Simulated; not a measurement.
Starting structure for H2O on the (000-1) surface of 4H silicon carbide (H on every top atom; a constructed slab, bottom: 1 H on 1 bottom sites), one in a cell of 33 Å², started at the site 'top H'.

Host crystal: 4H silicon carbide, with a band gap (PBE, scalar-relativistic without spin-orbit coupling).

```yaml
crystal:
  lattice:
    - [6.18818, 0.00000, 0.00000]
    - [-3.09409, 5.35912, 0.00000]
    - [0.00000, 0.00000, 30.00000]
  atoms:
    - { symbol: Si, position: [0.33333, 0.16667, 0.36876] }
    - { symbol: Si, position: [0.33333, 0.66667, 0.36876] }
    - { symbol: Si, position: [0.83333, 0.16667, 0.36876] }
    - { symbol: Si, position: [0.83333, 0.66667, 0.36876] }
    - { symbol: C, position: [0.00000, 0.00000, 0.38990] }
    - { symbol: C, position: [0.00000, 0.50000, 0.38990] }
    - { symbol: C, position: [0.50000, 0.00000, 0.38990] }
    - { symbol: C, position: [0.50000, 0.50000, 0.38990] }
    - { symbol: Si, position: [0.00000, 0.00000, 0.45303] }
    - { symbol: Si, position: [0.00000, 0.50000, 0.45303] }
    - { symbol: Si, position: [0.50000, 0.00000, 0.45303] }
    - { symbol: Si, position: [0.50000, 0.50000, 0.45303] }
    - { symbol: C, position: [0.16667, 0.33333, 0.47405] }
    - { symbol: C, position: [0.16667, 0.83333, 0.47405] }
    - { symbol: C, position: [0.66667, 0.33333, 0.47405] }
    - { symbol: C, position: [0.66667, 0.83333, 0.47405] }
    - { symbol: Si, position: [0.16667, 0.33333, 0.53743] }
    - { symbol: Si, position: [0.16667, 0.83333, 0.53743] }
    - { symbol: Si, position: [0.66667, 0.33333, 0.53743] }
    - { symbol: Si, position: [0.66667, 0.83333, 0.53743] }
    - { symbol: C, position: [0.00000, 0.00000, 0.55871] }
    - { symbol: C, position: [0.00000, 0.50000, 0.55871] }
    - { symbol: C, position: [0.50000, 0.00000, 0.55871] }
    - { symbol: C, position: [0.50000, 0.50000, 0.55871] }
    - { symbol: Si, position: [0.00000, 0.00000, 0.62187] }
    - { symbol: Si, position: [0.00000, 0.50000, 0.62187] }
    - { symbol: Si, position: [0.50000, 0.00000, 0.62187] }
    - { symbol: Si, position: [0.50000, 0.50000, 0.62187] }
    - { symbol: C, position: [0.33333, 0.16667, 0.64175] }
    - { symbol: C, position: [0.33333, 0.66667, 0.64175] }
    - { symbol: C, position: [0.83333, 0.16667, 0.64175] }
    - { symbol: C, position: [0.83333, 0.66667, 0.64175] }
    - { symbol: H, position: [0.33333, 0.16667, 0.31875] }
    - { symbol: H, position: [0.33333, 0.66667, 0.31875] }
    - { symbol: H, position: [0.83333, 0.16667, 0.31875] }
    - { symbol: H, position: [0.83333, 0.66667, 0.31875] }
    - { symbol: H, position: [0.33333, 0.16667, 0.67861] }
    - { symbol: H, position: [0.33333, 0.66667, 0.67861] }
    - { symbol: H, position: [0.83333, 0.16667, 0.67861] }
    - { symbol: H, position: [0.83333, 0.66667, 0.67861] }
    - { symbol: O, position: [0.33333, 0.16667, 0.71861] }
    - { symbol: H, position: [0.50213, 0.31035, 0.72361] }
    - { symbol: H, position: [0.35845, 0.02299, 0.72361] }
```

The numbers are results of PBE (plane waves to 420 eV, PAW), not measurements.

Slab: 43 atoms, 10.8 Å thick at the start with caps and adatoms under the adsorbate (thin: gaps and levels are the slab's own); k 4x4x1, smearing 0.01 eV, dipole-corrected; 20 atoms held, the rest relaxed; no symmetry held; no spin, no spin-orbit, no U, no dispersion correction. Held atoms (counted from 1): 1, 2, 3, 4, 5, 6, 7, 8, 9, 10, 11, 12, 13, 14, 15, 16, 33, 34, 35, 36.

Problem. Which atoms move most when this structure relaxes, how far, and what energy is gained?

Solution. the energy falls by 2.09 eV. At the end no host atom lies within bonding distance. In PBE it is, or lies within 0.03 eV of, the lowest of the starts that converged. Moves over a fifth of the largest (Å, atoms counted from 1):

| atom | Δx | Δy | Δz |
|---|---|---|---|
| H43 | 0.33 | 0.16 | 1.84 |
| O41 | 0.44 | 0.11 | 1.56 |
| H42 | 0.53 | -0.15 | 0.95 |

Path of the relaxation:

| step | E − E_final (eV) |
|---|---|
| 1 | 2.093 |
| 4 | 0.275 |
| 8 | 0.018 |
| 12 | 0.010 |
| 16 | 0.008 |
| 19 | 0.006 |
| 25 | 0.004 |
| 28 | 0.000 |
